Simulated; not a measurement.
The parent structure is SrTe in the rock salt structure (space group Fm-3m, No. 225; a = 6.719 Å). Axes: x, y, z lie along the cube axes.

Method: PBE/PAW, no spin-orbit coupling.

Before the change:

| Property | Result |
|---|---|
| Band gap | 1.78 eV |
| Smallest direct gap | 2.50 eV |
| Valence-band top at Γ | 0.00, 0.00, 0.00 eV |

One thing is altered: biaxial strain +1.50 %, plane normal [001], relaxed out of plane (Cartesian); in-plane vectors clamped, the third vector and the atoms free.

### Question
What happens to the band gap?

### Answer
The band gap grows by 0.05 eV to 1.83 eV.

### Question
What happens to the smallest direct gap?

### Answer
The smallest direct gap rises by 0.01 eV (2.50 eV → 2.51 eV).

### Question
Estimate the effect on the valence-band top at Γ.

### Answer
The valence-band top at Γ (three highest levels, from the VBM) goes from 0.00, 0.00, 0.00 eV to 0.00, -0.01, -0.01 eV.

### Question
Estimate the effect on the in-plane stress.

### Answer
The mean in-plane stress (compression positive) amounts to -1.1 GPa.

### Question
How does this affect the out-of-plane strain?

### Answer
The out-of-plane strain comes out as -0.45 %.

Spin-orbit coupling, missing from the scalar runs, can matter with Te. Stability against distortions was not tested.
